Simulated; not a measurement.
The parent structure is Li in the bcc (W type) structure (space group Im-3m, No. 229; a = 3.435 Å; relaxed with 0.1 eV smearing). Axes: x, y, z lie along the cube axes.

All numbers come from PBE, PAW, 420 eV (no spin-orbit coupling).

Base values:

```
Quantity                         Value
-----------------------------  -------
Shortest interatomic distance  2.975 Å
```

Modification: tensile biaxial strain of 2.50 % in the plane normal to [001], as in epitaxy on a mismatched substrate; the out-of-plane cell vector and the atoms relax.

### Question
Estimate the effect on the shortest interatomic distance, energy relative to the base, in-plane stress and out-of-plane strain.

### Answer
The shortest interatomic distance increases by 0.012 Å, from 2.975 Å to 2.987 Å; the energy rises by 0.5 meV/atom; the mean in-plane stress (compression positive) comes out as -0.2 GPa; the out-of-plane strain amounts to -3.90 %.

Stability against distortions was not tested.
